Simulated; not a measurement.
The reference is BeTe in the zinc blende structure (space group F-43m, No. 216; a = 5.605 Å). Axes: x, y, z lie along the cube axes.

One thing is altered: uniaxial stress, 8 GPa compression along x; all other stress components relax to zero.

Levels (PAW, earlier PAW set): PBEsol (420 eV, no SOC); r2SCAN (500 eV, scalar-relativistic without spin-orbit coupling); HSE06 (420 eV, scalar-relativistic without spin-orbit coupling); PBEsol+SOC (420 eV, with spin-orbit coupling); HSE06+SOC (420 eV, with spin-orbit coupling).

At the geometry relaxed with PBEsol, these levels gave the following band gaps, in shuffled order: (a) 0.79 eV, (b) 0.94 eV, (c) 1.09 eV, (d) 0.42 eV, (e) 0.28 eV.

Match each gap to its level.

(a) r2SCAN; (b) HSE06+SOC; (c) HSE06; (d) PBEsol; (e) PBEsol+SOC.

Single points use the geometry relaxed with PBEsol. HSE06 was sampled on its mesh, a few special points and the semilocal edge points, so its gap is an upper bound. Differences between runs with and without spin-orbit coupling are approximate. With Te present, leaving out spin-orbit coupling can change the band edges. Load acts through the strain it causes; cell and atoms are relaxed under it. Beyond what the load breaks, stability against distortions was not tested. A zero or small gap of BeTe under uniaxial stress, 8 GPa compression along x can be the functional's error rather than a property of the material.
